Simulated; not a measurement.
Input for WSe2 on TaS2 (TaS2 trigonal-prismatic (1H); WSe2 trigonal-prismatic (1H); facing Se atop S, which symmetry holds and which is mostly a maximum against sliding; layers strained to one cell):

Input:
```yaml
crystal:
  lattice:
    - [3.312845022, 0.0, 0.0]
    - [-1.656422511, 2.869007948, 0.0]
    - [0.0, 0.0, 27.6]
  atoms:
    - { symbol: S, position: [0.6666667, 0.3333333, 0.326087] }
    - { symbol: Ta, position: [0.3333333, 0.6666667, 0.382971] }
    - { symbol: S, position: [0.6666667, 0.3333333, 0.4398551] }
    - { symbol: Se, position: [0.6666667, 0.3333333, 0.5521739] }
    - { symbol: W, position: [0.3333333, 0.6666667, 0.6130435] }
    - { symbol: Se, position: [0.6666667, 0.3333333, 0.673913] }
  symmetry: { detect: true }
basis:
  ecutwfc: 420
  ecutrho_ratio: 4
  xc_grid: 2
kpoints:
  mp_grid: { grid: [15, 15, 1] }
hamiltonian:
  xc: pbe
  dispersion: none
  pseudopotentials: { kind: paw }
scf:
  n_extra_bands: 18
  occupations: { method: fermi_dirac, width: 0.05 }
output:
  forces: true
  eigenstates:
    kpoints:
      - [0.0, 0.0, 0]
      - [0.333333, 0.333333, 0]
      - [-0.5, 0.0, 0]
      - [0.166667, 0.166667, 0]
    e_range: [-3, 3.5]
    localisation: true
efield:
  axis: 3
  dipole_correction: true
relax:
  f_tol: 0.012
  max_steps: 80
```

Computed with PBE (plane waves to 420 eV, PAW). Spin–orbit coupling is left out; the runs are not spin-polarised. Its k-point mesh 15×15×1, Fermi–Dirac width 0.05 eV. A dipole correction is on.

Write the closing report of this run, without the band table and long remarks, to eight decimals at most.


```
SCF converged after 7 iterations
Free energy (F): -33064.232561 eV
Harris-Foulkes:  -33064.232561 eV  (|F-HF|=3.93e-8)
Internal energy: -33064.212155 eV  (E = F + TS)
E sigma→0 (E₀):  -33064.222358 eV
Entropy (-TS):   -0.020406 eV (-3.401 meV/atom)
Fermi energy:    2.052890 eV
Dipole field:    D = 0.029082 V/Å  (p = 0.042161 e·Å, saw-weighted, corrected)
Work function:   Φ+ = 5.0950 eV   Φ− = 5.8977 eV
Levels:          The Fermi level and band energies are counted from a zero that moves with the ramp; work functions are not
--- Per-component energies (eV) ---
  E_band       = -1705.899508
  E_kinetic    = 1267.927091
  E_local      = -70072.858691  (includes V_loc(G=0)·N_el)
  E_nonlocal   = -1118.750319
  E_hartree    = 34423.119100
  E_xc         = -888.844490
  E_vxc        = -815.134639  (∫ρ·V_xc dr)
  E_paw        = -21982.845526  (= ΣΔE_a)
  E_vpaw       = 188.857996  (= ΣTr[D̂ρ^β])
  E_aug_tail   = -0.001085  (compensation charges beyond the density's cutoff)
  E_efield     = 0.000613  (sawtooth field / dipole correction)
  E_vefield    = -2.208915  (∫n·V_field dr)
  E_ewald      = 25308.041152
  E_smearing   = -0.020406  (= −TS)
  E_closure    = 0.000000  (closes the sum)
  Σ components = -33064.232561   (vs F -33064.232561, Δ=0.00e0)
--- Forces (eV/Å), atoms counted from 1 ---
  atom   1  S      0.00000000    0.00000000    -0.00083873
  atom   2  Ta    0.00000000    0.00000000     0.00155628
  atom   3  S      0.00000000    0.00000000    -0.00082213
  atom   4  Se     0.00000000    0.00000000    -0.00008042
  atom   5  W      0.00000000     0.00000000     0.00009766
  atom   6  Se     0.00000000    0.00000000     0.00004925
  max |Σ_I F_I| component: 3.81e-5 eV/Å
--- Relaxed structure (9 steps of the walk, 9 accepted, 0 SCFs on fresh bases) ---
  F+E_penalty+E_count = -33064.23256083 eV   max|allowed force component| = 1.563e-3 eV/Å
  atoms:
    - { symbol: S, position: [0.66666667, 0.33333333, 0.30322785] }
    - { symbol: Ta, position: [0.33333333, 0.66666667, 0.36010797] }
    - { symbol: S, position: [0.66666667, 0.33333333, 0.41708507] }
    - { symbol: Se, position: [0.66666667, 0.33333333, 0.57493041] }
    - { symbol: W, position: [0.33333333, 0.66666667, 0.63588388] }
    - { symbol: Se, position: [0.66666667, 0.33333333, 0.69680831] }
```

Cost: very roughly 4 core-minutes.
